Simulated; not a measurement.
Output of an unnamed-code run (abridged):

```
WARN dft: RAYON_NUM_THREADS=1 ignored (pool sized by the plan → 1); use --threads N
Pseudopotentials: kind: paw
Pseudopotential: In, paw, valence charge 13
Pseudopotential: O, paw, valence charge 6
Crystal: 40 atoms, lattice volume = 494.805 Å³
Basis set: ecut = 420 eV, 9693 PW (Γ)
Bands: 216, of which v1, the nominal top of the filled ones, is band 176 counted from 1 (175 counted from 0)
Symmetry: 24 space group operations
Space group: Ia-3 (ITA 206), of the structure as read, at distance tolerance 7.9e-5 Å
k-points: 4 of 27
PAW frozen core: In, regenerated for the run's functional, and the local potential with it
PAW frozen core: O, regenerated for the run's functional, and the local potential with it
Initial density: superposition of atomic densities (chi_scale 0.1, normalization cell, long waves kept (reshape's long-wave potential 0.00 eV rms))
Initial wavefunctions: pseudopotential atomic-orbital guess
Eigensolver: davidson
Functional: x = slater, c = lda
SCF iter   1: F=—  HF=-100651.778808 eV  |F-HF|=—  |Δ(HF+E_count)|=         —  Δρ=6.14e-2  dr2=1.45e1  ethr=3.10e-3  ⟨swp⟩=5.0  Hψ=3072  notcnv=0  defer=18
all-band conjugate gradients solve this SCF's bands
preconditioner: auto → Resta (q_TF=auto, 2.578 Å⁻¹)
SCF iter   2: F=—  HF=-100648.570711 eV  |F-HF|=—  |Δ(HF+E_count)|=    3.21e0  S|Δr|=   3.71e-7  Δρ=3.07e-2  dr2=4.23e0  ethr=3.10e-3  ⟨swp⟩=3.0  Hψ=1350  notcnv=0  defer=132
SCF iter   3: F=—  HF=-100647.068280 eV  |F-HF|=—  |Δ(HF+E_count)|=    1.50e0  S|Δr|=   1.69e-5  Δρ=4.48e-3  dr2=1.40e-1  ethr=1.20e-3  ⟨swp⟩=3.0  Hψ=1449  notcnv=0  defer=132
SCF iter   4: F=—  HF=-100647.043802 eV  |F-HF|=—  |Δ(HF+E_count)|=   2.45e-2  S|Δr|=   7.57e-6  Δρ=1.55e-3  dr2=1.49e-2  ethr=3.97e-5  ⟨swp⟩=2.5  Hψ=1342  notcnv=0  defer=132
SCF iter   5: F=—  HF=-100647.045180 eV  |F-HF|=—  |Δ(HF+E_count)|=   1.38e-3  S|Δr|=   2.39e-6  Δρ=2.20e-4  dr2=2.74e-4  ethr=4.23e-6  ⟨swp⟩=2.5  Hψ=1284  notcnv=0  defer=132
SCF iter   6: F=—  HF=-100647.045300 eV  |F-HF|=—  |Δ(HF+E_count)|=   1.19e-4  S|Δr|=   7.29e-7  Δρ=6.24e-5  dr2=1.49e-5  ethr=7.77e-8  ⟨swp⟩=2.0  Hψ=967  notcnv=0  defer=132
SCF iter   7: F=—  HF=-100647.045831 eV  |F-HF|=—  |Δ(HF+E_count)|=   5.31e-4  S|Δr|=   1.04e-7  Δρ=1.24e-5  dr2=8.76e-7  ethr=4.22e-9  ⟨swp⟩=2.8  Hψ=1775  notcnv=0  defer=132
SCF iter   8: F=-100647.045831 eV  HF=-100647.045831 eV  |F-HF|=1.85e-8  |Δ(HF+E_count)|=   1.79e-9  S|Δr|=   3.01e-8  Δρ=3.19e-6  dr2=6.20e-8  ethr=2.84e-11  ⟨swp⟩=11.2  Hψ=4072  notcnv=0
Mixer restart at iter 8: flushing history
SCF iter   9: F=—  HF=-100647.045858 eV  |F-HF|=—  |Δ(HF+E_count)|=         —  Δρ=6.72e-7  dr2=2.20e-9  ethr=1.76e-11  ⟨swp⟩=2.0  Hψ=1104  notcnv=0
SCF iter  10: F=-100647.045858 eV  HF=-100647.045858 eV  |F-HF|=2.04e-10  |Δ(HF+E_count)|=  5.82e-11  S|Δr|=  3.40e-11  Δρ=2.61e-7  dr2=3.88e-10  ethr=1.00e-12  ⟨swp⟩=2.0  Hψ=1584  notcnv=0
SCF 1 converged in 10 iterations: F = -100647.045858 eV  dr2 = 3.88e-10
SCF converged after 10 iterations
Stability not checked (fill_not_monotonic)
Free energy (F): -100647.045858 eV
F+E_penalty+E_count: -100647.045858 eV  (lagrangian_ev)
Harris-Foulkes:  -100647.045858 eV  (|F-HF|=2.04e-10)
Internal energy: -100647.045858 eV  (E = F + TS)
E sigma→0 (E₀):  -100647.045858 eV
Fermi energy:    10.002391 eV
Smearing:        width narrowed from 0.2000 eV (input) to 0.1730 eV after iteration 8, whose occupations did not sum to the number of electrons (Fermi level in …
Step filling:    the computed levels leave a gap of 1.3340 eV = 7.7 smearing widths
--- Per-component energies (eV) ---
  E_band       = 179.542450
  E_kinetic    = 7614.275628
  E_local      = -22727.632181  (includes V_loc(G=0)·N_el)
  E_nonlocal   = 6635.464698
  E_hartree    = 8946.052434
  E_xc         = -3946.432681
  E_vxc        = -3607.666361  (∫ρ·V_xc dr)
  E_paw        = -68828.796539  (= ΣΔE_a)
  E_vpaw       = -5627.021567  (= ΣTr[D̂ρ^β])
  E_aug_tail   = 0.017686  (compensation charges beyond the density's cutoff)
  E_ewald      = -28346.873572
  E_core_change = 6.878669  (= ΣΔE_core)
  E_smearing   = 0.000000  (= −TS)
  E_closure    = 0.000000  (closes the sum)
  E_count      = -0.000001  (occupations off the electron count; not in F)
  Σ components = -100647.045858   (vs F -100647.045858, Δ=0.00e0)
--- Forces (eV/Å), atoms counted from 1 ---
  atom   1  In     0.00000000    -0.00000000    -0.00000000
  atom   2  In     0.00000000    -0.00000000    -0.00000000
  atom   3  In     0.00000000    -0.00000000     0.00000000
  atom   4  In     0.00000000    -0.00000000    -0.00000000
  atom   5  In     0.02577330    -0.00000000     0.00000000
  atom   6  In    -0.02577330     0.00000000     0.00000000
   [... 29 lines left out ...]
  atom  36  O     -0.28281307     0.05096999     0.25514855
  atom  37  O     -0.25514855     0.28281307     0.05096999
  atom  38  O      0.25514855     0.28281307    -0.05096999
  atom  39  O     -0.25514855    -0.28281307    -0.05096999
  atom  40  O      0.25514855    -0.28281307     0.05096999
  max |Σ_I F_I| component: 3.33e-16 eV/Å
--- Stress (GPa, compression-positive) ---
        5.788316      -0.000000      -0.000000
       -0.000000       5.788316      -0.000000
        0.000000      -0.000000       5.788316
  P = ⅓ Tr σ = 5.7883 GPa (57.883 kbar)
  The stress holds the Pulay correction. Without it, at fixed plane waves, as pw.x and ABINIT print it: P = 5.2885 GPa
--- Band table (eV) ---
  k-point 0: bands = ["-8.7772", "-8.0692", "-8.0692", "-7.9689", "-7.9689", "-7.9689", "-7.9043", "-7.9043", "-7.9043", "-7.8783", "-7.8783", "-7.8783", "-7.5956", "-7.5956", "-7.5956", "-7.5800", "-7.5800", "-7.5243", "-7.5243", "-7.5243", [...]
  k-point 1: bands = ["-8.6354", "-8.2946", "-8.1377", "-8.1045", "-8.0445", "-8.0093", "-7.8896", "-7.8574", "-7.8478", "-7.8142", "-7.7959", "-7.7343", "-7.6465", "-7.6106", "-7.6070", "-7.5674", "-7.5484", "-7.5372", "-7.4937", "-7.4927", [...]
  k-point 2: bands = ["-8.4002", "-8.3941", "-8.3941", "-8.1814", "-7.9626", "-7.9626", "-7.8670", "-7.8601", "-7.8601", "-7.7891", "-7.7202", "-7.7202", "-7.6519", "-7.6519", "-7.6469", "-7.5780", "-7.5780", "-7.5331", "-7.4995", "-7.4995", [...]
  k-point 3: bands = ["-8.5003", "-8.2268", "-8.2167", "-8.1510", "-8.1318", "-8.0256", "-7.9578", "-7.9567", "-7.9339", "-7.8187", "-7.6871", "-7.6857", "-7.6396", "-7.6336", "-7.5990", "-7.5943", "-7.5476", "-7.4915", "-7.4727", "-7.4540", [...]
```

The structure:

```
CELL_PARAMETERS angstrom
     -4.98262     4.98262     4.98262
      4.98262    -4.98262     4.98262
      4.98262     4.98262    -4.98262
ATOMIC_POSITIONS crystal
  In 0.50000 0.50000 0.50000
  In 0.50000 0.00000 0.00000
  In 0.00000 0.00000 0.50000
  In 0.00000 0.50000 0.00000
  In 0.25000 0.71650 0.46650
  In 0.75000 0.78350 0.03350
  In 0.46650 0.25000 0.71650
  In 0.03350 0.75000 0.78350
  In 0.71650 0.46650 0.25000
  In 0.78350 0.03350 0.75000
  In 0.75000 0.28350 0.53350
  In 0.25000 0.21650 0.96650
  In 0.53350 0.75000 0.28350
  In 0.96650 0.25000 0.21650
  In 0.28350 0.53350 0.75000
  In 0.21650 0.96650 0.25000
  O  0.53610 0.77370 0.54340
  O  0.73030 0.99270 0.95660
  O  0.76970 0.72630 0.26240
  O  0.96390 0.50730 0.23760
  O  0.54340 0.53610 0.77370
  O  0.95660 0.73030 0.99270
  O  0.26240 0.76970 0.72630
  O  0.23760 0.96390 0.50730
  O  0.77370 0.54340 0.53610
  O  0.99270 0.95660 0.73030
  O  0.72630 0.26240 0.76970
  O  0.50730 0.23760 0.96390
  O  0.46390 0.22630 0.45660
  O  0.26970 0.00730 0.04340
  O  0.23030 0.27370 0.73760
  O  0.03610 0.49270 0.76240
  O  0.45660 0.46390 0.22630
  O  0.04340 0.26970 0.00730
  O  0.73760 0.23030 0.27370
  O  0.76240 0.03610 0.49270
  O  0.22630 0.45660 0.46390
  O  0.00730 0.04340 0.26970
  O  0.27370 0.73760 0.23030
  O  0.49270 0.76240 0.03610
```

Q: Write an input that gives this output.

A: Other spellings and defaults could give the same log, and not every line can be read from it. The input that was run (DFT, LDA (PW92), plane waves, PAW files made with PBE):

Unnamed-code input:
```yaml
crystal:
  lattice:
    - [-4.982623, 4.982623, 4.982623]
    - [4.982623, -4.982623, 4.982623]
    - [4.982623, 4.982623, -4.982623]
  atoms:
    - { symbol: In, position: [0.500000, 0.500000, 0.500000] }
    - { symbol: In, position: [0.500000, 0.000000, 0.000000] }
    - { symbol: In, position: [0.000000, 0.000000, 0.500000] }
    - { symbol: In, position: [0.000000, 0.500000, 0.000000] }
    - { symbol: In, position: [0.250000, 0.716500, 0.466500] }
    - { symbol: In, position: [0.750000, 0.783500, 0.033500] }
    - { symbol: In, position: [0.466500, 0.250000, 0.716500] }
    - { symbol: In, position: [0.033500, 0.750000, 0.783500] }
    - { symbol: In, position: [0.716500, 0.466500, 0.250000] }
    - { symbol: In, position: [0.783500, 0.033500, 0.750000] }
    - { symbol: In, position: [0.750000, 0.283500, 0.533500] }
    - { symbol: In, position: [0.250000, 0.216500, 0.966500] }
    - { symbol: In, position: [0.533500, 0.750000, 0.283500] }
    - { symbol: In, position: [0.966500, 0.250000, 0.216500] }
    - { symbol: In, position: [0.283500, 0.533500, 0.750000] }
    - { symbol: In, position: [0.216500, 0.966500, 0.250000] }
    - { symbol: O, position: [0.536100, 0.773700, 0.543400] }
    - { symbol: O, position: [0.730300, 0.992700, 0.956600] }
    - { symbol: O, position: [0.769700, 0.726300, 0.262400] }
    - { symbol: O, position: [0.963900, 0.507300, 0.237600] }
    - { symbol: O, position: [0.543400, 0.536100, 0.773700] }
    - { symbol: O, position: [0.956600, 0.730300, 0.992700] }
    - { symbol: O, position: [0.262400, 0.769700, 0.726300] }
    - { symbol: O, position: [0.237600, 0.963900, 0.507300] }
    - { symbol: O, position: [0.773700, 0.543400, 0.536100] }
    - { symbol: O, position: [0.992700, 0.956600, 0.730300] }
    - { symbol: O, position: [0.726300, 0.262400, 0.769700] }
    - { symbol: O, position: [0.507300, 0.237600, 0.963900] }
    - { symbol: O, position: [0.463900, 0.226300, 0.456600] }
    - { symbol: O, position: [0.269700, 0.007300, 0.043400] }
    - { symbol: O, position: [0.230300, 0.273700, 0.737600] }
    - { symbol: O, position: [0.036100, 0.492700, 0.762400] }
    - { symbol: O, position: [0.456600, 0.463900, 0.226300] }
    - { symbol: O, position: [0.043400, 0.269700, 0.007300] }
    - { symbol: O, position: [0.737600, 0.230300, 0.273700] }
    - { symbol: O, position: [0.762400, 0.036100, 0.492700] }
    - { symbol: O, position: [0.226300, 0.456600, 0.463900] }
    - { symbol: O, position: [0.007300, 0.043400, 0.269700] }
    - { symbol: O, position: [0.273700, 0.737600, 0.230300] }
    - { symbol: O, position: [0.492700, 0.762400, 0.036100] }
basis:
  ecutwfc: 420.0
kpoints:
  mp_grid: { grid: [3, 3, 3] }
hamiltonian:
  xc: lda
  pseudopotentials: { paw: { folder: ./paw }, kind: paw }
scf:
  occupations: { method: cold, width: 0.2 }
output:
  forces: true
  eigenvalues: true
  stress: true
```

The starting cell was generated: these elements placed on a structure prototype, without a prior relaxation; it need not be a known phase or ordering of this composition. Its lattice was rescaled by a random factor within 2.5 % of one. With a pressure of about 6 GPa the cell is away from its equilibrium volume at this level. The unnamed code's pressure includes its estimate of the finite-basis (Pulay) stress.

The unnamed code is an electronic-structure program.
